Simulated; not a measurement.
Consider Pd in the fcc (Cu type) structure (space group Fm-3m, No. 225; relaxed with 0.1 eV smearing).

```yaml
crystal:
  lattice:
    - [0.00000, 1.93885, 1.93885]
    - [1.93885, 0.00000, 1.93885]
    - [1.93885, 1.93885, 0.00000]
  atoms:
    - { symbol: Pd, position: [0.00000, 0.00000, 0.00000] }
```

Cartesian axes are those of the cell as printed.

Level of theory: plane-wave PAW DFT at the PBEsol level (unnamed code 420 eV), no spin-orbit coupling.

For the base:

```
Quantity                         Value
-----------------------------  -------
Shortest interatomic distance  2.742 Å
```

One thing is altered: compressive biaxial strain of 1.50 % in the plane normal to [001], as in epitaxy on a mismatched substrate; the out-of-plane cell vector and the atoms relax.

Problem. What does the calculation give for the ratio −ε⊥/ε∥ after the change?

Solution. The ratio −ε⊥/ε∥ comes out as 1.46. The shortest interatomic distance lies in the strained plane, so the imposed strain alone sets its fall (2.742 Å → 2.701 Å).

Stability against distortions was not tested. All final runs are without spin polarisation.
